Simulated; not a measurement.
InSb: response to strain

Base system: InSb in the zinc blende structure (space group F-43m, No. 216; a = 6.519 Å). Axes: x, y, z lie along the cube axes.

Strains are applied to the cell and any free atomic positions relax.

All numbers come from PBEsol, no SOC.

Candidates:
(a) tensor shear ε_xy = +1.14 %
(b) tensor shear ε_xy = +0.29 %
(c) tensor shear ε_xy = +2.00 %

Notes on the quantities. energy relative to the base: free energy F.

Order them by energy relative to the base, lowest first.

(b) tensor shear ε_xy = +0.29 % (+0.1 meV/atom), (a) tensor shear ε_xy = +1.14 % (+1.5 meV/atom), (c) tensor shear ε_xy = +2.00 % (+4.7 meV/atom)

Whether these cells are dynamically stable was not tested. All final runs are without spin polarisation.
